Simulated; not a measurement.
## A computed series for LaN: response to strain

Take LaN (space group P4/nmm, No. 129; a = 3.708 Å, c = 5.262 Å; a model cell, its experimental status unchecked; relaxed with 0.1 eV smearing) as the base. Axes: x, y, z lie along a, b, c of the conventional cell.

Strains are applied to the cell and any free atomic positions relax; under biaxial strain the out-of-plane vector relaxes too; under stress the whole cell relaxes.

Method: PBEsol, no SOC.

Notes on the quantities. pressure: mean of the normal stresses, compression positive.

```json
[
 {"change": "base", "pressure": "0.0 GPa", "volume per atom": "18.08 Å³"},
 {"change": "biaxial strain +2.39 %, plane normal [001], relaxed out of plane", "pressure": "-3.2 GPa", "volume per atom": "18.60 Å³"},
 {"change": "biaxial strain +4.07 %, plane normal [001], relaxed out of plane", "pressure": "-5.0 GPa", "volume per atom": "18.99 Å³"},
 {"change": "isotropic strain −1.24 %", "pressure": "5.1 GPa", "volume per atom": "17.42 Å³"},
 {"change": "uniaxial stress, 5 GPa compression along z", "pressure": "–", "volume per atom": "17.88 Å³"}
]
```

Under both biaxial strains and the uniaxial stress, the structure relaxes from P4/nmm to I4/mmm, a tetragonally distorted rock salt; under the isotropic strain it stays P4/nmm. Beyond what the load breaks, stability against distortions was not tested. The base started in Pnma and relaxed to P4/nmm at this level. The final runs are not spin-polarised.
